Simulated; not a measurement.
The reference is AlAs in the zinc blende structure (space group F-43m, No. 216; a = 5.674 Å).

One thing is altered: every As is replaced by N; the structure is relaxed again.

Levels (PAW, earlier PAW set): PBEsol (420 eV, spin-orbit coupling left out); r2SCAN (500 eV, spin-orbit coupling left out).

The geometry is relaxed with PBEsol.

PBEsol lowest conduction level above the VBM at special points: X 3.19 eV; Γ 4.06 eV; U 5.04 eV; K 5.04 eV
PBEsol gap character: indirect, Γ → X
PBEsol smallest direct gap: 4.06 eV

With r2SCAN at the same geometry, the lowest conduction level above the VBM at special points becomes X 3.93 eV; Γ 4.79 eV; U 5.81 eV; K 5.81 eV (PBEsol: X 3.19 eV; Γ 4.06 eV; U 5.04 eV; K 5.04 eV); the gap character remains indirect, Γ → X; the smallest direct gap grows by 0.73 eV, from 4.06 eV to 4.79 eV.

Single points use the geometry relaxed with PBEsol. Whether these cells are dynamically stable was not tested. This is not the structure that AlN has at room temperature and ambient pressure.
